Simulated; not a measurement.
**NiTe₂ (P-3m1, No. 164, 3 atoms in the cell; start mp-2578)**

Level of theory: PBE-D3(BJ) (PAW).

Cell: relaxed at this level.

```yaml
layer_repeat_distance: 5.132 Å
```

Note: the relaxation could not lower the start's symmetry, so the cell can be a saddle point above a distorted one.

Spin–orbit coupling is not included.

A start named mp-… is a Materials Project structure, which need not be a measured phase.
